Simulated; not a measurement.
Consider MnSi (space group P2_13, No. 198; a = 4.557 Å; ferromagnetic).

The values are results of plane-wave PAW DFT at the r2SCAN level (unnamed code 500 eV), spin-orbit coupling left out, not measurements.

Before the change:

```
Quantity              Result
-------------------  -------
Lattice parameter a  4.557 Å
```

The change: cell and atoms relaxed at a pressure of 2.1 GPa.

Task: How does this affect the lattice parameter a?

Result: The lattice parameter a shrinks by 0.017 Å to 4.540 Å.

The magnetic state is the one reached from the starting moments; the real material's order can differ, and small cells can't hold many antiferromagnetic ones. Load acts through the strain it causes; cell and atoms are relaxed under it. No phonon test of stability was made.
